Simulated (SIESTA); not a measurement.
Input and output of a self-consistent single point for BP (F-43m, 2 atoms in the cell) (SIESTA).

Computed with SIESTA with GGA PBEsol, numerical atomic orbitals DZP, PseudoDojo PBEsol standard norm-conserving potentials (rewritten from UPF to PSML).

```xyz
2
Lattice="0.0000 2.2661 2.2661 2.2661 0.0000 2.2661 2.2661 2.2661 0.0000" Properties=species:S:1:pos:R:3 pbc="T T T"
B      0.0000     0.0000     0.0000
P      1.1330     1.1330     1.1330
```

Reference input (self-consistent single point, DFT, GGA PBE, numerical atomic orbitals DZP, PseudoDojo PBE standard norm-conserving potentials (rewritten from UPF to PSML)): XC.functional = GGA; XC.authors = PBE; potentials = PseudoDojo PBE standard; PAO.BasisSize = DZP; PAO.EnergyShift = 0.01 Ry; MeshCutoff = 400 Ry; kgrid.MonkhorstPack = 10 10 10; OccupationFunction = FD; ElectronicTemperature = 10 K; MaxSCFIterations = 150; SCF.Mixer.Method = Pulay; SCF.Mixer.Weight = 0.2. This run's input differs from it in these lines:

```diff
@@ -1,2 +1,2 @@
-# files in the folder: B.psml P.psml (PseudoDojo PBE standard)
+# files in the folder: B.psml P.psml (PseudoDojo PBEsol standard)
 SystemName  BP
@@ -23,3 +23,3 @@
 XC.functional                GGA
-XC.authors                   PBE
+XC.authors                   PBEsol
 PAO.BasisSize                DZP
```

The program printed (abridged):

```
        iscf     Eharris(eV)        E_KS(eV)     FreeEng(eV)     dDmax    Ef(eV) dHmax(eV)
   scf:    1     -264.318564     -268.351220     -268.351220  1.838185 -4.585786  2.331569
   scf:    2     -268.973292     -268.688617     -268.688617  0.028686 -4.510907  1.380547
   scf:    3     -268.906874     -268.841356     -268.841356  0.049073 -4.388792  0.227178
   scf:    4     -268.845763     -268.843845     -268.843845  0.020493 -4.286722  0.057937
   scf:    5     -268.844240     -268.844082     -268.844082  0.002368 -4.295932  0.012706
   scf:    6     -268.844101     -268.844093     -268.844093  0.001315 -4.298583  0.001258
   scf:    7     -268.844094     -268.844094     -268.844094  0.000123 -4.298994  0.000055
   scf:    8     -268.844094     -268.844094     -268.844094  0.000004 -4.298981  0.000005
SCF Convergence by DM+H criterion
max |DM_out - DM_in|         :     0.0000044127
max |H_out - H_in|      (eV) :     0.0000051161
SCF cycle converged after 8 iterations

Using DM_out to compute the final energy and forces

siesta: E_KS(eV) =             -268.8441

siesta: E_KS - E_eggbox =      -268.8441

siesta: Atomic forces (eV/Ang):
     1   -0.000028   -0.000028   -0.000028
     2    0.000028    0.000028    0.000028
   Tot    0.000000    0.000000    0.000000
   Max    0.000028
   Res    0.000028    sqrt( Sum f_i^2 / 3N )
   Max    0.000028    constrained

Stress tensor Voigt[x,y,z,yz,xz,xy] (kbar):      -14.81      -14.81      -14.81        0.00        0.00        0.00
(Free)E + p*V (eV/cell)     -268.6290
Target enthalpy (eV/cell)     -268.8441

siesta: Program's energy decomposition (eV):
siesta: FreeEng =      -268.844094

   [... lines left out ...]
siesta: Cell volume =         23.272871 Ang**3
siesta:          14.81040607         14.80820107  kBar
   [... lines left out ...]
               3s      3s      3py     3pz     3px     3py     3pz     3px
               3Pdxy   3Pdyz   3Pdz2   3Pdxz   3Pdx2-y2
   2  4.561   0.947   0.329   0.520   0.520   0.520   0.425   0.425   0.425
              0.106   0.106   0.066   0.106   0.066

mulliken: Qtot =        8.000

Mulliken Atomic Populations:
Atom #   charge [q] valence [e]  Species
     1    -0.439261    3.439261  B
     2     0.439261    4.560739  P
 Total    -0.000000
```

The run converged in 8 iterations. Against the reference run the pressure goes from 4.38 to 1.48 GPa and the gap on the mesh goes from 1.221 to 1.105 eV.

The starting cell comes from a database of computed structures (which also holds hypothetical and non-ambient phases and stackings), without a prior relaxation at this level. Values carry the incompleteness of an atom-centred basis.
